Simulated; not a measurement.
A set of related cells and their band gap.

Cell A: BeS (zinc blende, F-43m), 2 atoms in the cell, k-point mesh 12×12×12 on the run's own vectors.
```xyz
2
Lattice="0.0000 2.4379 2.4379 2.4379 0.0000 2.4379 2.4379 2.4379 0.0000" Properties=species:S:1:pos:R:3 pbc="T T T"
Be     0.0000     0.0000     0.0000
S      1.2189     1.2189     1.2189
```

Cell B: BeS (wurtzite, P6₃mc), 4 atoms in the cell; this is a structure built by hand that this text hasn't matched to a measured one, k-point mesh 12×12×6 on the run's own vectors.
```yaml
crystal:
  lattice:
    - [3.43912, 0.00000, 0.00000]
    - [-1.71956, 2.97837, 0.00000]
    - [0.00000, 0.00000, 5.66684]
  atoms:
    - { symbol: Be, position: [0.33333, 0.66667, 0.99956] }
    - { symbol: S, position: [0.66667, 0.33333, 0.12544] }
    - { symbol: Be, position: [0.66667, 0.33333, 0.49956] }
    - { symbol: S, position: [0.33333, 0.66667, 0.62544] }
```

Cell C: BeS (rock salt, Fm-3m), 2 atoms in the cell; this is a structure built by hand that this text hasn't matched to a measured one, k-point mesh 14×14×14 on the run's own vectors.
```
CELL_PARAMETERS angstrom
      0.00000     2.31437     2.31437
      2.31437     0.00000     2.31437
      2.31437     2.31437     0.00000
ATOMIC_POSITIONS crystal
  Be 0.00000 0.00000 0.00000
  S  0.50000 0.50000 0.50000
```

Computed with an electronic-structure code (plane waves, PAW), its PAW set soft_1, cutoff 420 eV, 500 eV for r2SCAN. The structures are at rest with PBE; other levels are single points on them. Neutral cells; Fermi-Dirac smearing of at most 0.05 eV in the solids, energies taken to zero width. The lattices are those relaxed with PBE, so at other levels the solids can be strained, which adds to the spread. A dispersion term ran beside these levels; it doesn't touch the electrons. Gaps are highest filled to lowest empty Kohn-Sham level on the run's k-point mesh, states of defects and surfaces included; edges off the mesh make the true gap smaller, and under 0.08 eV counts as none; a gap is called direct where the least direct separation is within 0.02 eV of it.

### Question
Predict the band gap (eV) of each cell with r2SCAN.

### Answer
```
system           r2SCAN
------  ---------------
A       3.60 (indirect)
B       4.11 (indirect)
C       1.33 (indirect)
```

With r2SCAN the value is lowest for C and highest for B.

### Question
And at the other levels?

### Answer
```tsv
cell	PBE
A	3.15 (indirect)
B	3.71 (indirect)
C	0.97 (indirect)
```

With PBE the value is lowest for C and highest for B.

The program is a code for electronic structure.
